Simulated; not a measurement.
Consider this model of amorphous Ge-Sb-Te (Ge25Sb10Te15).

```xyz
50
Lattice="11.0668 -0.6289 -0.7983 -0.6289 10.8055 -0.6703 -0.7983 -0.6703 10.9041" Properties=species:S:1:pos:R:3 pbc="T T T"
Ge     5.7747    -0.2198     3.8495
Ge     8.1408     8.5173     5.7837
Ge     6.9115     4.6058     8.1100
Ge     3.7443     3.5413     0.5878
Ge     9.9707     9.6805    -0.1760
Ge     7.5178     7.3580     2.0642
Ge     8.3068     0.0397     0.3456
Ge     4.4280     3.3315     6.3134
Ge     8.1887     5.4858     3.5638
Ge     4.3200     5.3443     8.1364
Ge     0.5380     1.6624     3.1829
Ge     5.9633     2.3504     8.9208
Ge     5.9195     1.1396     6.1040
Ge     7.5255     6.7189    -0.5546
Ge    -0.0374     6.5833     0.6874
Ge     9.2073     4.3103     6.8465
Ge     1.5310     5.4096     2.5474
Ge     3.8226     5.7984    -0.5696
Ge     1.3177     3.1188     1.1217
Ge    10.0364     7.6996     1.5103
Ge     5.9796     7.6696     7.0131
Ge     1.9274     2.7627     6.9301
Ge     7.3657     1.7168     2.1626
Ge     9.9129    -0.4619     7.9398
Ge     2.0448     7.6101    -0.4243
Sb     6.2607     5.3250     5.4498
Sb     0.8434     4.6307     8.5420
Sb     2.3200     6.2401     6.5032
Sb     2.2814     9.4587     1.6114
Sb     1.2601     7.9345     3.9651
Sb     7.2630    -0.0327     8.4544
Sb     0.7639    -0.0270    10.6847
Sb     2.2170    10.2010     5.8105
Sb     4.6655     7.4394     1.6513
Sb     9.3943     3.7719     1.8304
Te     0.4374     4.0578     4.7559
Te     3.3512     1.3757     9.0004
Te     9.5511     2.8547     9.6647
Te     1.3897     8.4999     8.2085
Te     5.7294     8.9095    -0.7872
Te     6.6514     3.9949     0.6325
Te     8.7468     7.1421     8.7692
Te    10.0405     6.5623     5.1811
Te     7.8602     9.8207     3.1660
Te     4.6829     0.6610     1.0455
Te     4.0716     4.7456     3.2032
Te     3.1140     1.2810     4.1674
Te     0.1481     0.7458     6.5222
Te     8.3089     2.1571     5.3898
Te     4.5011     8.3729     4.7887
```

All values below come from PBE-D3(BJ), scalar-relativistic without spin-orbit coupling, PAW (unnamed code default set, large-core Te) (plane waves to 420 eV).

Preparation: random packing, a CHGNet melt and quench, and a DFT relaxation. The hot cell started wider than the set density and was brought back towards it in steps. It is the lowest in DFT energy of 3 quenches. It is a model cell: composition and starting density were chosen by hand, and all elements were melted together. The geometry includes D3(BJ) dispersion. Its density started from a set value of 5.88 and ended at 6.38 g/cm³. The quench (nominally 110 K/ps over its main leg) was far faster than any real one, so the model tends to hold more defects than a real film. Values belong to this one cell and scatter from quench to quench. Volume and shape were free in the relaxation. Stress components on the final sampling reach 1.2 GPa. On a 2×2×2 Γ-centred mesh force components of up to 0.51 eV/Å stay, since the relaxation ran on one k-point at (1/4, 1/4, 1/4).

Cut-offs for bonds: Ge-Ge 2.85 Å, Ge-Sb 3.12 Å, Ge-Te 3.18 Å, Sb-Sb 3.34 Å, Sb-Te 3.42 Å, Te-Te 3.31 Å.

Question: Give the coordination numbers, mean bond lengths and angles.

Answer: 
| Item | Value |
|---|---|
| Mean coordination of Ge | 4.40 (2 with 3, 12 with 4, 10 with 5, 1 with 6) |
| Mean coordination of Sb | 5.50 (1 with 4, 4 with 5, 4 with 6, 1 with 7) |
| Mean coordination of Te | 4.20 (1 with 2, 3 with 3, 6 with 4, 3 with 5, 1 with 6, 1 with 7) |
| Mean Ge-Ge bond | 2.618 Å (spread 0.061 Å, 25 counted) |
| Mean Ge-Te bond | 2.850 Å (spread 0.132 Å, 37 counted) |
| Mean Ge-Sb bond | 2.825 Å (spread 0.086 Å, 23 counted) |
| Mean Sb-Te bond | 3.161 Å (spread 0.139 Å, 22 counted) |
| Bond angle at Ge | mean 105.6°, spread 23.8° |
| Bond angle at Sb | mean 103.6°, spread 29.8° |
| Bond angle at Te | mean 101.5°, spread 29.1° |

Question: What Bader charges do the atoms carry, from a run on one k-point at (1/4, 1/4, 1/4)?

Answer: Means (range): Ge +0.10 e (-0.03 to +0.22), Sb +0.14 e (+0.04 to +0.33), Te -0.25 e (-0.33 to -0.18).
```
atom  charge (e)
----  ----------
Ge1        +0.21
Ge2        +0.16
Ge3        +0.04
Ge4        +0.18
Ge5        +0.02
Ge6        +0.03
Ge7        +0.08
Ge8        +0.08
Ge9        +0.05
Ge10       -0.03
Ge11       +0.21
Ge12       +0.14
Ge13       +0.09
Ge14       +0.20
Ge15       +0.09
Ge16       +0.22
Ge17       +0.13
Ge18       -0.03
Ge19       -0.02
Ge20       +0.04
Ge21       +0.14
Ge22       +0.15
Ge23       +0.18
Ge24       +0.06
Ge25       +0.02
Sb26       +0.05
Sb27       +0.04
Sb28       +0.13
Sb29       +0.11
Sb30       +0.10
Sb31       +0.04
Sb32       +0.16
Sb33       +0.33
Sb34       +0.24
Sb35       +0.17
Te36       -0.28
Te37       -0.23
Te38       -0.23
Te39       -0.27
Te40       -0.23
Te41       -0.26
Te42       -0.28
Te43       -0.20
Te44       -0.25
Te45       -0.18
Te46       -0.26
Te47       -0.28
Te48       -0.22
Te49       -0.32
Te50       -0.33
```
